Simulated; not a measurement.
## Short convergence ladders for Cu3Sn (Pmm2, 8 atoms in the cell)

```
Cu3Sn
1.0
    4.30207     0.00000     0.00000
    0.00000     5.40536     0.00000
    0.00000     0.00000     4.74075
Cu Sn
6 2
Direct
  0.50000   0.00000   0.31155
  0.00000   0.50000   0.69900
  0.00000   0.75052   0.15581
  0.00000   0.24948   0.15581
  0.50000   0.74948   0.84419
  0.50000   0.25052   0.84419
  0.50000   0.50000   0.34118
  0.00000   0.00000   0.65882
```

Base method: PBEsol, default PAW files made with PBE (plane waves).

Base settings: basis.ecutwfc = 30.9 Ry; kpoints.mp_grid.grid = 5 3 4; hamiltonian.xc = pbesol; hamiltonian.pseudopotentials = {kind: paw} (the program's default PAW files); scf.occupations.method = fermi_dirac; scf.occupations.width = 0.0073 Ry.

The count of work is k-points × plane waves × bands × iterations; it is no time. Core times come from one kind of shared machine, to one figure; runs under 30 s give none.

**The k-point mesh**

Only quantities that move along the ladder and can be compared are tabulated.

| kpoints.mp_grid.grid | free energy less the last step's (meV/atom) | pressure (GPa) | largest difference of a force vector from the last step's (eV/Å) | count of work / last |
|---|---|---|---|---|
| 2 1 1 | 242.61 | 0.33 | 0.969 | 0.020 |
| 2 1 2 | 71.11 | -0.91 | 0.422 | 0.036 |
| 2 2 2 | 51.28 | -0.59 | 0.096 | 0.080 |
| 3 2 3 | -14.56 | -0.07 | 0.115 | 0.080 |
| 4 3 4 | 2.36 | 0.10 | 0.063 | 0.18 |
| 5 3 4 | 2.18 | 0.25 | 0.050 | 0.18 |
| 5 4 5 | 2.94 | 0.22 | 0.040 | 0.27 |
| 6 5 6 | -3.04 | 0.10 | 0.026 | 0.48 |
| 9 7 8 | 0.00 | 0.21 | 0.000 | 1.0 |

Coarsest kpoints.mp_grid.grid that holds the free energy within 5 meV/atom: not settled: the last two steps still differ by 3.0 meV/atom, over half the tolerance, so the ladder does not show it.

Coarsest kpoints.mp_grid.grid that holds the pressure within 0.5 GPa of the last step, with all finer ones: 3 2 3, at 0.080 of the last step's count of work; the step before is off by 0.80 GPa.

Coarsest kpoints.mp_grid.grid that holds the forces within 0.02 eV/Å: not settled: the last two steps still differ by 0.026 eV/Å, over half the tolerance, so the ladder does not show it.

**The k-point mesh at a smearing width of 0.05 eV**

In this ladder: scf.occupations.width = 0.0037 Ry.

Only quantities that move along the ladder and can be compared are tabulated.

```tsv
kpoints.mp_grid.grid	free energy less the last step's (meV/atom)	pressure (GPa)	largest difference of a force vector from the last step's (eV/Å)	count of work / last	core time / last (rough)
3 2 3	-10.78	-0.03	0.153	0.014	–
3 3 3	-6.23	-0.50	0.153	0.014	–
4 3 4	4.05	0.10	0.072	0.032	–
6 5 5	-4.81	0.10	0.012	0.064	0.07
9 7 8	1.83	0.20	0.010	0.18	0.2
10 8 9	0.83	0.13	0.010	0.27	0.3
15 12 14	0.00	0.12	0.000	1.0	1
```

State of the free energy at the end of the ladder: still drifting one way, by 1.8 meV/atom over the last two steps, so the last step is no safe reference.

Coarsest kpoints.mp_grid.grid that holds the forces within 0.02 eV/Å: not settled: the last two steps still differ by 0.010 eV/Å, over half the tolerance, so the ladder does not show it.

Coarsest kpoints.mp_grid.grid that holds the pressure within 0.2 GPa of the last step, with all finer ones: 4 3 4, at 0.032 of the last step's count of work; the step before is off by 0.62 GPa.

**The width of Gaussian smearing**

In this ladder: kpoints.mp_grid.grid = 8 5 7; scf.occupations.method = gaussian.

Narrow widths need finer meshes than wide ones, so the last steps can hold mesh noise.

Only quantities that move along the ladder and can be compared are tabulated; pressure and forces are left out, as mesh noise rules them at narrow widths.

| scf.occupations.width | free energy less the last step's (meV/atom) | energy extrapolated to zero width less the last step's (meV/atom) |
|---|---|---|
| 0.0735 Ry | -62.33 | 3.78 |
| 0.0367 Ry | -14.11 | 0.48 |
| 0.022 Ry | -4.66 | -0.18 |
| 0.0073 Ry | 0.00 | 0.00 |

Widest scf.occupations.width that holds the energy extrapolated to zero width within 1 meV/atom of the last step, with all finer ones: 0.0367 Ry; the step before is off by 3.8 meV/atom.

Widest scf.occupations.width that holds the free energy within 2 meV/atom: not settled: the last two steps still differ by 4.7 meV/atom, over half the tolerance, so the ladder does not show it.

The extrapolation to zero width removes most of the smearing's effect on the energy.

On the base run: the starting cell comes from a database of computed structures (which also holds hypothetical and non-ambient phases and stackings), without a prior relaxation at this level. Its lattice was rescaled by up to half a per cent. One Cu atom was moved a little off its site on purpose, which lowers the symmetry from Pmmn to Pmm2. Spin polarisation is off. The program's pressure includes its estimate of the finite-basis (Pulay) stress. Without a gap this mesh is coarse (it stands for a supercell whose shortest vector is 16 Å).

Left out of this page: 2 runs of the series outside the window shown, repeating another row's setting, or not comparable.

Keys are those of the program.
